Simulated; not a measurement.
Data:

```
ZnGeP2
1.0
   -2.73509     2.73509     5.39998
    2.73509    -2.73509     5.39998
    2.73509     2.73509    -5.39998
Zn Ge P
2 2 4
Direct
  0.75000   0.25000   0.50000
  0.00000   0.00000   0.00000
  0.25000   0.75000   0.50000
  0.50000   0.50000   0.00000
  0.12725   0.12500   0.50225
  0.62275   0.62500   0.49775
  0.37500   0.87275   0.99775
  0.87500   0.37725   0.00225
```

No spin polarisation.

Computed with PBEsol (PAW, spin-orbit coupling left out). Γ-centred 9×9×9 mesh, Fermi–Dirac width 0.05 eV.

### Question
Predict the valence-band top at Γ, band gap and width of the top valence band.

### Answer
The valence-band top at Γ (three highest levels, from the VBM) is 0.00, -0.07, -0.07 eV. The band gap comes out as 1.10 eV and the width of the top valence band is 1.44 eV.

Gaps are read on the SCF mesh and a high-symmetry path. Relaxations can't break the symmetry they start with, and stability was not tested.
